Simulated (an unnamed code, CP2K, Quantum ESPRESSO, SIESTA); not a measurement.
# Code comparison for CsPbI₃ (Pm-3m, 5 atoms in the cell)

Self-consistent single point.

```
CsPbI3
1.0
    6.36864     0.00000     0.00000
    0.00000     6.36864     0.00000
    0.00000     0.00000     6.36864
Cs Pb I
1 1 3
Direct
  0.50000   0.50000   0.50000
  0.00000   0.00000   0.00000
  0.00000   0.00000   0.50000
  0.50000   0.00000   0.00000
  0.00000   0.50000   0.00000
```

All programs got the same cell, k-point mesh and kind of occupations (in the unnamed code's words: kpoints.mp_grid.grid = 5 5 5; scf.occupations.method = fermi_dirac; scf.occupations.width = 0.02 eV); potentials, basis and cutoffs are each program's usual ones.

```tsv
code	model	pressure (GPa)	k-points	cutoff
Quantum ESPRESSO	PBE, PseudoDojo standard norm-conserving (PBE) pseudopotentials	0.12	10	70 Ry
unnamed code	PBE, PAW files	0.15	10	420 eV
SIESTA	GGA PBE, numerical atomic orbitals DZP, PseudoDojo PBE standard norm-conserving potentials (rewritten from UPF to PSML)	0.26	63	grid 350 Ry
CP2K	PBE, GPW, DZVP-MOLOPT-SR-GTH basis, GTH-PBE potentials (GTH_POTENTIALS)	0.20	63	grid 500 Ry
```

The spread over the programs that give each value: pressure within 0.14 GPa.

The starting cell comes from a database of computed structures (which also holds hypothetical and non-ambient phases and stackings), without a prior relaxation at this level. Its lattice was rescaled by a random factor within 2.5 % of one. On the unnamed code's run: Spin-orbit coupling is off. A gap is left out here, as mesh or smearing make it unsure.

Problem. Why do the programs differ, and what cannot be compared?

Solution. Differences of this kind can come from the potentials, where these differ, and from what each basis and cutoff leave unconverged. The valence holds different numbers of electrons (Quantum ESPRESSO 44, the unnamed code 74, SIESTA 44, CP2K 34). The zero of total energies and Fermi levels follows the potentials and each program's conventions, so they are not compared here. SIESTA and CP2K use small atom-centred bases, whose incompleteness enters pressures, forces and empty levels differently from a plane-wave cutoff. The unnamed code's pressure is given at a fixed set of plane waves, as the other plane-wave codes print theirs. The programs reduce the same mesh by symmetry to different extents, which changes the work and not the result.

This mesh misses zone-boundary points where a band edge of such crystals can lie, so no gaps are given.

Left out of this page: ABINIT (with a known weakness of the program); GPAW (failed or unconverged); Elk and FLEUR (not drawn, or without a comparable value).

Keys are those of the unnamed code.
